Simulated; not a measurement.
Consider ZrSe₂ in the CdI2 type structure (space group P-3m1, No. 164; layered, stacked along the Cartesian z axis).

```
CELL_PARAMETERS angstrom
      3.73508     0.00000     0.00000
     -1.86754     3.23467     0.00000
      0.00000     0.00000     6.03154
ATOMIC_POSITIONS crystal
  Zr 0.00000 0.00000 0.00000
  Se 0.33333 0.66667 0.26507
  Se 0.66667 0.33333 0.73493
```

Cartesian axes are those of the cell as printed.

All numbers come from PBE-D3(BJ), scalar-relativistic without spin-orbit coupling.

For the base:

* **Smallest direct gap**: 0.95 eV
* **Pressure**: 0.0 GPa

It is then changed as follows: biaxial strain +1.00 %, plane normal [001], relaxed out of plane (Cartesian); in-plane vectors clamped, the third vector and the atoms free.

Task: How does this affect the smallest direct gap?

Result: The smallest direct gap falls by 0.07 eV, from 0.95 eV to 0.88 eV.

Task: What are the three highest valence levels at Γ after the change, measured from the VBM?

Result: The valence-band top at Γ (three highest levels, from the VBM) amounts to 0.00, -0.20, -0.20 eV.

Task: What does the calculation give for the pressure after the change?

Result: The pressure (mean of the normal stresses, compression positive) goes from zero to -0.8 GPa.

No phonon test of stability was made. All final runs are without spin polarisation. Gaps under 0.05 eV, about the width of the smearing, are given as zero. A zero or small gap of ZrSe2 can be the functional's error rather than a property of the material.
